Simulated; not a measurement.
## Quick settings and what they miss: a (111) slab of Au (cut from a parent of space group no. 225; 12 atoms in the cell)

Self-consistent single point.

```xyz
12
Lattice="5.8991 0.0000 0.0000 2.9495 5.1088 0.0000 0.0000 0.0000 14.8166" Properties=species:S:1:pos:R:3 pbc="T T T"
Au     2.5420     3.6722     4.9928
Au     3.9531     1.0771     5.0185
Au     1.0787     1.1295     5.0179
Au     5.5331     3.7021     4.9613
Au     5.4559     2.0022     7.4459
Au     3.9555     4.5391     7.4209
Au     6.9794     4.4613     7.4228
Au     2.4265     2.0108     7.3551
Au     2.4773     0.2519     9.8557
Au     6.9359     2.7567     9.7638
Au     3.9439     2.7697     9.8335
Au     5.4508     0.2364     9.8115
```

Level of theory: PBE (plane waves, PAW).

Base settings: basis.ecutwfc = 420 eV; kpoints.mp_grid.grid = 3 3 1; hamiltonian.xc = pbe; hamiltonian.pseudopotentials = {kind: paw} (the program's default PAW files); scf.occupations.method = methfessel_paxton; scf.occupations.width = 0.136 eV; efield.axis = 3; efield.dipole_correction = true.

Tight run (finer mesh or higher cutoff; not a proven limit): basis.ecutwfc: 420 eV → 590 eV; kpoints.mp_grid.grid: 3 3 1 → 5 5 1; scf.convergence.dr2_threshold: default (1e-07 eV) → 1e-09 eV. It gave Fermi level (on the code's own zero) 6.59 eV; largest force (vector length) 0.837 eV/Å.

Quick runs, as changes from the base:
- A: the base itself
- B: basis.ecutwfc: 420 eV → 250 eV; scf.occupations.method: methfessel_paxton → cold; scf.occupations.width: 0.136 eV → 0.5 eV
- C: basis.ecutwfc: 420 eV → 210 eV; kpoints.mp_grid.grid: 3 3 1 → 2 2 1; scf.occupations.width: 0.136 eV → 0.272 eV; scf.convergence.dr2_threshold: default (1e-07 eV) → 0.001 eV
- D: basis.ecutwfc: 420 eV → 210 eV; kpoints.mp_grid.grid: 3 3 1 → 4 4 1; scf.occupations.method: methfessel_paxton → fermi_dirac

Energies are extrapolated to zero smearing width, which holds to low order in the width alone.

The count of work is k-points × plane waves × bands × iterations; it is no time. 

The starting cell comes from a database of computed structures (which also holds hypothetical and non-ambient phases and stackings), without a prior relaxation at this level. The slab is cut from that crystal, and its faces are unrelaxed. Its atoms were displaced at random. Without a gap this mesh is coarse (it stands for a supercell whose shortest in-plane vector is 18 Å).

```tsv
run	energy less tight (meV/atom)	largest miss in a force vector (eV/Å)	count of work / tight
A	25.0	0.084	0.21
B	1237.4	0.346	0.081
C	6770.6	1.432	0.032
D	6509.5	1.009	0.12
```

Among the runs at the tight run's level, the energy misses run from 25.0 to 6770.6 meV/atom.

Left out of this page: 2 runs of the series outside the window shown, repeating another row's setting, or not comparable.

Keys are those of the program.
